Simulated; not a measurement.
For ZnS (P3m1, No. 156, 40 atoms in the cell; start mp-557062; a measured phase of this formula has another space group), PBE (PAW) gives:

```
Item                                   Value
------------------------------  ------------
equilibrium lattice constant a       3.848 Å
lattice parameter c                 62.915 Å
cohesive energy                 2.90 eV/atom
```

**Question.** What does r²SCAN (PAW) give for the same quantities?

**Answer.** 
- lattice constant a: 3.809 Å (shrinks by 1.0 %)
- lattice parameter c: 62.295 Å (shrinks by 1.0 %)
- cohesive energy: 3.19 eV/atom (increases by 0.29 eV/atom)

Changes are worked out from the printed values.

Unless a cell is named, each level is at its own relaxed cell.

Caveats: the relaxation could not lower the start's symmetry, so the cell can be a saddle point above a distorted one (PBE, r²SCAN). The program's density-functional and Hartree–Fock values are scalar-relativistic unless marked +SOC, with PAW data made under PBE.

A start named mp-… is a Materials Project structure, which need not be a measured phase.
